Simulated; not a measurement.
The starting structures come from a database of crystals and need not be the phases stable at ambient conditions.

Evanescent states of Cs$_{2}$O (R-3m, not sure to be the ambient phase, 3 atoms a cell, 34.1 Å³ an atom) along the normal of (101), indexed in the primitive cell

The numbers are results of PBEsol (plane waves, PAW), not measurements.

No gap correction and no spin-orbit coupling.

Energies count from the valence-band top; κ is the least over a 8×6 mesh across the current.

```
E (eV)  κ (1/Å)  where
------  -------  -----
0.03      0.127      Γ
0.09      0.206      Γ
0.15      0.204      Γ
0.21      0.201      Γ
0.27        ___      Γ
0.33        ___      Γ
0.39        ___      Γ
0.45        ___      Γ
0.51        ___      Γ
0.57        ___      Γ
0.63        ___      Γ
0.69        ___      Γ
0.75      0.120      Γ
0.81      0.100      Γ
0.87      0.074      Γ
0.93      0.022      Γ
```

**Question.** What belongs in the gaps?

**Answer.** 
- 0.27, κ (1/Å): 0.197
- 0.33, κ (1/Å): 0.192
- 0.39, κ (1/Å): 0.185
- 0.45, κ (1/Å): 0.178
- 0.51, κ (1/Å): 0.170
- 0.57, κ (1/Å): 0.160
- 0.63, κ (1/Å): 0.149
- 0.69, κ (1/Å): 0.136
